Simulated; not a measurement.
Band offsets of GaN less AlN at a (110) junction, both in the zinc blende type (AlN and GaN held in this type, which need not be the stable form) on the lattice of SiC, plain interfaces, from a 7/7 superlattice relaxed at PBE. Every level ran on that geometry; hybrids on coarser meshes.

Levels used, each named beside its values: PBE (plane waves to 420 eV, PAW); r2SCAN (plane waves to 500 eV, PAW); HSE06 (plane waves to 420 eV, PAW); HSE06 with spin-orbit coupling (plane waves to 420 eV, PAW). Geometries and values that name no level are of the first. Values not marked SOC have no spin–orbit coupling; PBE gaps are too small against experiment. Its k-point mesh 8×6×1, Fermi–Dirac width 0.01 eV. HSE06 ran on meshes of its own (6×5×6, 6×4×1, 6×4×5); its edges and gaps are taken over the mesh and over extra points off it, mostly where PBE has its edges.

```json
[
 {"level": "PBE", "valence offset (eV)": "+0.97", "conduction offset (eV)": "-0.67", "alignment": "type I"},
 {"level": "r2SCAN", "valence offset (eV)": "+1.03", "conduction offset (eV)": "-0.81", "alignment": "type I"},
 {"level": "HSE06 edges, PBE line-up", "valence offset (eV)": "[?]", "conduction offset (eV)": "[?]", "alignment": "[?]"},
 {"level": "HSE06", "valence offset (eV)": "[?]", "conduction offset (eV)": "[?]", "alignment": "–"},
 {"level": "HSE06+SOC", "valence offset (eV)": "[?]", "conduction offset (eV)": "[?]", "alignment": "[?]"}
]
```

### Question
What belongs in the gaps?

### Answer

- HSE06 edges, PBE line-up, valence offset (eV): +1.06
- HSE06 edges, PBE line-up, conduction offset (eV): -0.54
- HSE06 edges, PBE line-up, alignment: type I
- HSE06, valence offset (eV): +1.02
- HSE06, conduction offset (eV): -0.58
- HSE06+SOC, valence offset (eV): +1.02
- HSE06+SOC, conduction offset (eV): -0.58
- HSE06+SOC, alignment: type I

Against the last row, PBE's valence offset differs by -0.05 eV and its conduction offset by -0.09 eV (PBE less that row).
